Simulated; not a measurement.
Given:

```
LiTaO3
1.0
    5.13396     0.00000     0.00000
    2.56698     4.83802     0.00000
    2.56698    -1.36200     4.23239
Li Ta O
2 2 6
Direct
  0.43356   0.84966   0.28322
  0.43356   0.34966   0.78322
  0.00109   0.99837   0.99946
  0.00109   0.49837   0.49946
  0.51896   0.70551   0.61431
  0.16122   0.70551   0.22447
  0.90880   0.70551   0.86673
  0.16122   0.20551   0.11431
  0.90880   0.20551   0.72447
  0.51896   0.20551   0.36673
```

Space group of this cell: R3c. The cell is taken as given; by PBEsol its mean pressure is -1.2 GPa.

These are PBEsol (plane waves, PAW) values and carry that method's errors.

The current runs along the normal of the first two printed vectors; no spin-orbit coupling. Scaled by the factor s: all lengths (ions clamped). Meshes 8×8×8 and 8×6 across the current in all rows. κ is read at the energy step nearest mid-gap: 2.10, 1.89 and 1.785 eV above the valence top, down the rows.

```json
[
 {"s": "0.98", "mean pressure (GPa)": "14.6", "slowest mid-gap decay constant κ (1/Å)": "0.401"},
 {"s": "1.00", "mean pressure (GPa)": "-1.2", "slowest mid-gap decay constant κ (1/Å)": "0.390"},
 {"s": "1.02", "mean pressure (GPa)": "-13.1", "slowest mid-gap decay constant κ (1/Å)": "?"}
]
```

**Question.** Take the slope of the slowest mid-gap decay constant κ against ln s from the two given rows, extrapolate to s = 1.02, and say what the run there gives.

**Answer.** Slope = (0.401 − 0.390) / ln 0.98 = -0.544 1/Å. The line gives 0.390 + (-0.544) × ln 1.02 = 0.379 1/Å. The run gives 0.380 1/Å, which is on the line within the rounding of the given values.
